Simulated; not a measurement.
Cubic perovskite BaHfO₃ was calculated with PBE (PAW).

Run with plane-wave cutoff 520 eV, 8×8×8 k mesh, Fermi–Dirac smearing 0.01 eV, scalar-relativistic PAW data made under PBE.

Equation-of-state points:

```tsv
V (Å³/atom)	E − E_lowest (meV/atom)
13.991	29.07
14.288	12.45
14.586	3.00
14.884	0.00
15.181	2.78
15.479	10.75
15.777	23.39
```

Task: Fit the third-order Birch–Murnaghan equation and give B0 and B′.

Result: V0 = 14.884 Å³/atom, B0 = 155 GPa, B′ = 4.4 (fit to the energies at full precision).

Measured, for comparison: equilibrium volume per atom 14.51 Å³/atom (room temperature, not corrected to a static lattice; as tabulated in Zhao et al. (2008), arXiv:0809.3506). The computed volume is the larger.

Spin–orbit coupling is not included.

The computed numbers hold no vibrational or temperature effects.

It cost very roughly 60 core-seconds of CPU time.
